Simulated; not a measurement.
## Short convergence ladders for a (001) slab of KCl (cut from a parent of space group no. 225; 8 atoms in the cell)

```xyz
8
Lattice="4.4344 0.0000 0.0000 -4.4344 4.4344 0.0000 0.0000 0.0000 23.4067" Properties=species:S:1:pos:R:3 pbc="T T T"
Cl    -2.2172     2.2172    10.1355
Cl     0.0000     0.0000     7.0000
Cl    -2.2172     2.2172    16.4067
Cl     0.0000     0.0000    13.2711
K      0.0000     0.0000    10.1355
K     -2.2172     2.2172     7.0000
K      0.0000     0.0000    16.4067
K     -2.2172     2.2172    13.2711
```

Base method: PBE (plane waves, PAW).

Base settings: basis.ecutwfc = 30.9 Ry; kpoints.mp_grid.grid = 7 7 1; hamiltonian.xc = pbe; hamiltonian.pseudopotentials = {kind: paw} (the program's default PAW files); scf.occupations.method = fermi_dirac; scf.occupations.width = 0.0015 Ry.

The count of work is k-points × plane waves × bands × iterations; it is no time. 

**The vacuum**

The mesh stays at the base's, so the ladder's end is converged at best in this setting alone.

Only quantities that move along the ladder and can be compared are tabulated.

```tsv
vacuum between outermost atoms (Å)	free energy less the last step's (meV/atom)	largest difference of a force vector from the last step's (eV/Å)	gap on the mesh (eV)	count of work / last
3.0	-27.80	0.250	5.253	0.31
4.0	-17.71	0.121	4.964	0.34
5.0	-4.74	0.037	4.751	0.37
6.0	-1.15	0.009	4.687	0.39
7.0	-0.27	0.002	4.723	0.42
8.0	-0.06	0.001	4.793	0.44
10.0	0.00	0.000	4.908	0.49
12.0	0.00	0.000	4.960	0.55
14.0	0.00	0.000	4.980	0.59
17.0	0.00	0.000	4.988	0.67
20.0	0.00	0.000	4.989	0.75
25.0	0.00	0.000	4.990	0.87
30.0	0.00	0.000	4.990	1.0
```

Smallest vacuum between outermost atoms (Å) that holds the gap on the mesh within 0.05 eV of the last step, with all finer ones: 12.0; the step before is off by 0.082 eV.

Smallest vacuum between outermost atoms (Å) that holds the forces within 0.02 eV/Å of the last step, with all finer ones: 6.0, at 0.39 of the last step's count of work; the step before is off by 0.037 eV/Å.

Smallest vacuum between outermost atoms (Å) that holds the free energy within 2 meV/atom of the last step, with all finer ones: 6.0, at 0.39 of the last step's count of work; the step before is off by 4.7 meV/atom.

**The plane-wave cutoff**

The mesh stays at the base's, so the ladder's end is converged at best in this setting alone.

Only quantities that move along the ladder and can be compared are tabulated.

| basis.ecutwfc | free energy less the last step's (meV/atom) | largest difference of a force vector from the last step's (eV/Å) | gap on the mesh (eV) | count of work / last |
|---|---|---|---|---|
| 15.4 Ry | 440.66 | 0.009 | 4.959 | 0.11 |
| 18.4 Ry | 93.20 | 0.006 | 4.974 | 0.14 |
| 21.7 Ry | 12.71 | 0.001 | 4.979 | 0.18 |
| 26.1 Ry | 0.61 | 0.000 | 4.979 | 0.24 |
| 30.9 Ry | 0.08 | 0.000 | 4.980 | 0.31 |
| 37.1 Ry | 0.03 | 0.000 | 4.980 | 0.40 |
| 46.3 Ry | 0.01 | 0.000 | 4.980 | 0.55 |
| 61.7 Ry | 0.00 | 0.000 | 4.979 | 1.0 |

Coarsest basis.ecutwfc that holds the forces within 0.005 eV/Å of the last step, with all finer ones: 21.7 Ry, at 0.18 of the last step's count of work; the step before is off by 0.006 eV/Å.

Coarsest basis.ecutwfc that holds the gap on the mesh within 0.01 eV of the last step, with all finer ones: 18.4 Ry, at 0.14 of the last step's count of work; the step before is off by 0.020 eV.

Coarsest basis.ecutwfc that holds the free energy within 1 meV/atom of the last step, with all finer ones: 26.1 Ry, at 0.24 of the last step's count of work; the step before is off by 13 meV/atom.

**The depth of the relaxed slab**

On a (001) slab of KCl (cut from a parent of space group no. 225; 4 atoms in the cell), and deeper slabs.

In this ladder: relax = atoms; relax.f_tol = 0.02 eV/Å.

The mesh stays at the base's, so the ladder's end is converged at best in this setting alone.

Only quantities that move along the ladder and can be compared are tabulated.

```csv
atoms,gap on the mesh (eV),relaxation steps
4,4.945,3
12,5.007,3
16,5.018,3
20,5.023,5
```

Smallest size that holds the gap on the mesh within 0.05 eV of the last step, with all finer ones: 12; the step before is off by 0.078 eV.

On the base run: the starting cell has typed, rounded lattice constants, without a prior relaxation at this level. The slab is cut from that crystal, and its faces are unrelaxed. Its lattice was rescaled by up to half a per cent. Spin polarisation is off, though cut faces can carry moments; a gap of a slab can lie between surface states.

Left out of this page: 1 run of the series outside the window shown, repeating another row's setting, or not comparable.

Keys are those of the program.
